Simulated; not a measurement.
GeO$_{2}$ (P4_2/mnm), PBEsol with spin-orbit coupling, rigid bands. Condition of this run: spin-orbit coupling switched on. Band gap 1.57 eV, N_c = 2.91e18 cm⁻³ and N_v = 4.13e19 cm⁻³ at 300 K, conductivity masses along y (a = (4.43, 0.00, 0.00) Å; b = (0.00, 4.43, 0.00) Å; c = (0.00, 0.00, 2.88) Å) of 0.258 mₑ (electrons) and 1.19 mₑ (holes). Take k_BT = 0.02585 eV.

Question: Find the intrinsic carrier density and the intrinsic Fermi level.

Answer: n_i = √(N_c N_v) exp(−E_g/2k_BT) = 1.10e19 × exp(−30.37) = 7.1e5 cm⁻³. The level lies (k_BT/2) ln(N_v/N_c) = 34 meV from mid-gap (positive towards the conduction band). Each 0.1 eV added to the gap lowers n_i by a factor of 6.9.

Question: What thermal injection velocity √(2k_BT/πm) limits a ballistic channel along the direction named?

Answer: 1.06e7 cm/s for electrons and 4.93e6 cm/s for holes, a ratio of √(m_h/m_e) = 2.15, for dilute carriers.

Question: A film of it is 2 nm thick, with its normal along the direction named. Estimate the confinement energies in an infinite well.

Answer: ħ²π²/(2m t²) = 0.376 eV·nm²/(m/mₑ × t²) gives 364 meV for electrons and 79.0 meV for holes, so the gap would widen to about 2.01 eV. Finite barriers and nonparabolic bands lower this, and with several valleys or bands the heaviest mass along the normal sets the lowest level, not this average.

Rigid bands with the computed gap, which PBEsol puts far too low for this wide-gap oxide, so the real intrinsic density is lower by many orders of magnitude; masses take one relaxation time for all states.
